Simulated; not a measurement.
Start from HgSe in the zinc blende structure (space group F-43m, No. 216; a = 6.1333 Å). Axes: x, y, z lie along the cube axes.

Calculations: PBEsol (PAW, no SOC).

Before the change:

| Quantity | Value |
|---|---|
| Shortest interatomic distance | 2.656 Å |
| Pressure | 0.0 GPa |

One thing is altered: strain tensor (xx, yy, zz, yz, xz, xy) = (+2.39, −1.02, −0.94, +0.55, +1.02, −1.04) %; the atoms relax in the strained cell.

Q: What does the calculation give for the valley order, energy relative to the base, largest internal atomic displacement, shortest interatomic distance and pressure after the change?

A: The valley order (the lowest conduction-band minima on the path, energy above the VBM, named in the base's zone) amounts to Γ 0.02 eV; L along [11-1] 0.79 eV; L along [111] 1.03 eV; L along [1-1-1] 1.03 eV; the energy increases by 3.1 meV/atom; the largest internal atomic displacement is 0.022 Å; the shortest interatomic distance stays essentially unchanged (2.656 Å before, 2.657 Å after); the pressure (mean of the normal stresses, compression positive) goes from zero to -0.2 GPa.

With Hg present, leaving out spin-orbit coupling can change the band edges. Whether these cells are dynamically stable was not tested. The final runs are not spin-polarised. The unstrained cell has no gap at this level: filled and empty bands touch at Γ in a threefold level, with the s-like level below it. The strain splits that level, by 0.04 eV between the highest filled and lowest empty states at Γ. The 0.02 eV is smaller because the VBM of the strained cell lies slightly off Γ. The empty state at Γ is thus not an ordinary s-like valley, and both energies are below the smearing width of 0.05 eV.
